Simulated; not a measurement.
**rock-salt MoN (1 1 0) on tetragonal HfO2 (1 0 0), half a monolayer of Al at both interfaces (film strained to the substrate, started from cuts of the bulks and a machine-learned relaxation; slabs Hf16O32 and Mo18N18Al6, which can lie off the formulas)**

A periodic stack without vacuum, rock-salt MoN (1 1 0) on tetragonal HfO2 (1 0 0), half a monolayer of Al at both interfaces (film strained to the substrate, started from cuts of the bulks and a machine-learned relaxation; slabs Hf16O32 and Mo18N18Al6, which can lie off the formulas): substrate slab Hf16O32, film Mo18N18Al6, surface cells [[0, -1], [2, 0]] and [[1, -1], [1, 2]], film strained by -4.0 and -0.9 %, outermost planes HfO/HfO and MoN/MoN as cut, which need not be the usual terminations and can put a slab off its formula.

The start was prepared with a machine-learned potential, and the result is one local minimum, with the in-plane cell held and forces under 0.04 eV/Å; the film can end far from its bulk form.

These are PBE (plane waves to 420 eV, PAW) values and carry that method's errors. Spin–orbit coupling is left out; the runs are not spin-polarised; PBE gaps are too small against experiment. Its k-point mesh 5×4×1, Fermi–Dirac width 0.05 eV.

The interface area comes out as 38.0 Å². The period is 29.15 Å, the heights between the nearest atoms of the two slabs at the two interfaces is 0.95 and 2.28 Å and the Al–Hf contacts across the interfaces within 1.22 times the sum of covalent radii is 8, mean 3.26 Å. The Al–O contacts across the interfaces within 1.22 times the sum of covalent radii is 3, mean 1.84 Å.

```xyz
90
Lattice="5.2632 0.0011 0.1147 0.0004 7.2082 -0.0917 -1.1078 1.7260 29.1087" Properties=species:S:1:pos:R:3 pbc="T T T"
Hf     3.1555     2.0089     1.2876
Hf     3.4907     5.9378     1.4011
Hf     0.8421     7.4630     2.7517
Hf     0.4831     3.8754     2.9830
O      4.6129     7.6539     1.3754
O      4.0792     3.7624     1.8128
O      2.0457     7.3265     0.9939
O      1.4266     2.9262     1.5206
O      5.2199     1.9215     3.8219
O      4.6719     5.8564     3.1759
O      2.6465     1.3080     3.2939
O      2.0244     5.5204     2.8169
Hf     3.4338     2.1404     4.9514
Hf     3.0561     5.6368     4.7342
Hf     0.4053     7.5294     6.5577
Hf     0.7489     3.8281     6.4775
O      3.9086     7.3239     5.5426
O      4.4821     4.0436     5.0084
O      1.2923     6.8009     4.9064
O      1.8732     3.7377     4.6596
O      4.6128     2.2341     6.8586
O      5.1392     5.5369     7.3551
O      1.9801     1.9541     6.5068
O      2.4968     5.0491     6.7533
Hf     2.9953     2.0243     8.3861
Hf     3.3282     5.7692     8.4536
Hf     0.6512     7.4598    10.0576
Hf     0.2926     3.9494    10.1672
O      4.3800     7.6412     8.5852
O      3.8258     3.7646     9.1102
O      1.7537     7.3852     8.2347
O      1.2389     3.2498     8.5462
O      5.0325     1.9771    10.9564
O      4.5273     5.8518    10.4124
O      2.4075     1.4413    10.4469
O      1.9097     5.6088    10.0501
Hf     3.1985     2.1609    12.1762
Hf     2.9320     5.6548    11.9228
Hf     0.1886     7.5026    13.7660
Hf     0.6345     3.8440    13.5350
O      3.7905     7.3946    12.6732
O      4.3194     4.0557    12.2164
O      1.1474     6.7851    12.1630
O      1.7166     3.8175    11.7852
O      4.4931     2.2910    14.0501
O      4.8879     5.5765    14.6079
O      1.6475     1.9700    13.5701
O      2.3199     4.9628    13.9868
Mo     3.5740     3.5607    17.9340
Mo     1.7808     5.9197    17.8956
Mo     0.0226     1.1276    17.8811
Mo     0.5702     3.2977    19.0093
Mo     4.0317     5.7733    19.0765
Mo     2.2845     0.9047    19.2507
Mo    -0.2417     8.1828    21.0904
Mo     3.2080     3.4428    21.1838
Mo     1.4503     5.8323    21.1372
Mo     2.0311     8.0462    22.2873
Mo     0.2320     3.2966    22.2993
Mo    -1.4354     5.5914    22.2752
Mo     1.2377     5.7214    24.4455
Mo    -0.5935     8.1783    24.3674
Mo     2.9807     3.2989    24.4011
Mo    -1.7665     5.5315    25.4747
Mo     1.7364     7.9419    25.5329
Mo    -0.0488     3.1186    25.5919
N      4.1200     2.1815    19.5807
N      2.3591     4.5546    19.5002
N      0.5473     6.9715    19.4529
N      0.0404     4.7629    17.6905
N      3.4709     7.1939    17.7306
N      1.8133     2.2653    17.7359
N      0.3234     6.8631    22.6822
N     -1.4360     2.0370    22.6365
N      2.0522     4.4777    22.7068
N      1.4210     2.2404    20.8430
N     -0.3164     4.6067    20.7165
N      3.2370     6.9560    20.8418
N      1.7879     4.2762    25.8237
N      0.0067     6.7485    25.7640
N     -1.8068     2.0086    25.8923
N      2.9088     6.9070    23.9978
N      1.1397     2.0888    24.0224
N     -0.5193     4.4442    23.9861
Al     4.1087     2.2263    15.8085
Al     3.2846     5.1792    15.5282
Al     2.1915     7.9428    16.2490
Al     2.6925     6.5328    27.8882
Al     2.7571     3.4695    27.3236
Al    -0.0057     7.5875    27.5869
```
